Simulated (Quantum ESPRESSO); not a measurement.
## σxx against uniaxial strain in rock-salt CaO (space group 225): C11 (Quantum ESPRESSO, LDA)

```yaml
crystal:
  lattice:
    - [0.00000, 2.35557, 2.35557]
    - [2.32023, 0.00000, 2.35557]
    - [2.32023, 2.35557, 0.00000]
  atoms:
    - { symbol: Ca, position: [0.00000, 0.00000, 0.00000] }
    - { symbol: O, position: [0.50000, 0.50000, 0.50000] }
```

Method of the run: LDA (PZ), GBRV 1.5 ultrasoft (LDA) pseudopotentials (plane waves; Quantum ESPRESSO). Settings: ecutwfc = 52 Ry; ecutrho = 260 Ry; occupations = smearing; smearing = fermi-dirac; degauss = 0.000734986 Ry; potentials = {Ca: ca_lda_v1.uspp.F.UPF, O: o_lda_v1.2.uspp.F.UPF}; K_POINTS = automatic 14 14 14 0 0 0; conv_thr = 1e-10 Ry; mixing_beta = 0.3. The cell above is the first row's. The rows stretch one cube axis (x) by the strain ε and hold the other two. Stress is positive in tension. In all rows fractional positions and the k mesh are held.

| ε (%) | σxx (GPa) |
|---|---|
| -1.5 | -4.10 |
| -1.0 | -2.58 |
| -0.5 | -1.15 |
| 0.0 | 0.19 |
| 0.5 | 1.46 |
| 1.0 | 2.64 |
| 1.5 | 3.74 |
| 2.0 | ? |

Taking a parabola for σxx over the 7 complete rows: Least squares gives σxx = 0.195 + 2.6121·ε - 0.1662·ε². Residuals (row less fit): -0.003, 0.003, 0.003, -0.005, 0.000, -0.001, 0.001; standard error 0.004 (degrees of freedom: 4). The slope at ε = 0, 2.6121 GPa per cent, gives C11 ≈ 100 × 2.6121 = 261 GPa, for the static lattice.

Estimate the missing σxx (ε = 2.0); what did the run itself give?

σxx = 0.195 + 2.6121 × 2.0 - 0.1662 × 2.0² = 4.754 GPa. The calculation gives 4.78 GPa, 0.026 GPa above the prediction (0.3 % of the range of σxx in the table). The row lies outside the fitted rows, so this is an extrapolation. From the scatter of the fitted rows alone, a prediction at this place has a standard error of 0.007 GPa, so the miss is 3.9 times that.

Carrying the step between the two nearest rows on in a straight line would have given 4.84, off by 0.06; series whose last step already gives the withheld value aren't shown. The reference cell has the volume at which an earlier scan in this program and functional put its minimum by a fit. The runs keep the symmetry of the cell, so they don't test it for distortions. The unstrained cell stands at a pressure of -0.19 GPa, and the constants belong to that pressure. By symmetry this strain leaves no force on the atoms; the largest in the rows is 0.000 eV/Å. Cutoffs and mesh are single choices, not tested for convergence of this quantity. Series with a scatter that would blur these digits, or in which a gap closes, are not shown. Strain series were run only where this level's volume lies within 10 % of a first guess from the measured size.

Terms beyond the fitted order, or numerical noise in single rows, can give a miss of this size; the table doesn't tell which.
